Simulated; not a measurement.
(BeTe)7/(ZnSe)7 zinc blende (110) superlattice on BeTe, space group Pmm2.

The geometry comes from a PBE relaxation.

```
CELL_PARAMETERS angstrom
      4.00514     0.00000     0.00000
      0.00000     5.66319     0.00000
      0.00000     0.00000    28.29133
ATOMIC_POSITIONS crystal
  Be 0.00000 0.97868 0.99768
  Te 0.50000 0.22652 0.00114
  Be 0.50000 0.47870 0.07094
  Te 0.00000 0.72812 0.06943
  Be 0.00000 0.97817 0.14063
  Te 0.50000 0.22809 0.14126
  Be 0.50000 0.47832 0.21174
  Te 0.00000 0.72831 0.21174
  Be 0.00000 0.97817 0.28286
  Te 0.50000 0.22809 0.28223
  Be 0.50000 0.47870 0.35254
  Te 0.00000 0.72812 0.35406
  Be 0.00000 0.97868 0.42581
  Te 0.50000 0.22652 0.42234
  Zn 0.50000 0.51668 0.49536
  Se 0.00000 0.77332 0.49334
  Zn 0.00000 0.02071 0.56625
  Se 0.50000 0.27422 0.56790
  Zn 0.50000 0.52146 0.63987
  Se 0.00000 0.77502 0.63904
  Zn 0.00000 0.02012 0.71174
  Se 0.50000 0.27385 0.71174
  Zn 0.50000 0.52146 0.78362
  Se 0.00000 0.77502 0.78444
  Zn 0.00000 0.02071 0.85723
  Se 0.50000 0.27422 0.85558
  Zn 0.50000 0.51668 0.92812
  Se 0.00000 0.77332 0.93015
```

The numbers are results of HSE06 with spin-orbit coupling (plane waves to 420 eV, PAW), not measurements.  Its k-point mesh 4×3×1, Fermi–Dirac width 0.01 eV. HSE06 ran on meshes of its own (4×3×1); its edges and gaps are taken over the mesh and over extra points off it, mostly where PBE has its edges.

Question: List the levels next to the gap at (0.000, 0.000, 0.500) of this cell's own (folded) zone, from the top of the valence band (the table ends after a fixed count of bands, which can cut a degenerate set).

Answer: 
```csv
band,E − E_v (eV)
v8,-0.654
v7,-0.654
v6,-0.310
v5,-0.310
v4,-0.276
v3,-0.276
v2,0.000
v1,0.000
c1,1.952
c2,1.952
c3,2.689
c4,2.689
c5,2.875
c6,2.875
c7,2.938
c8,2.938
```
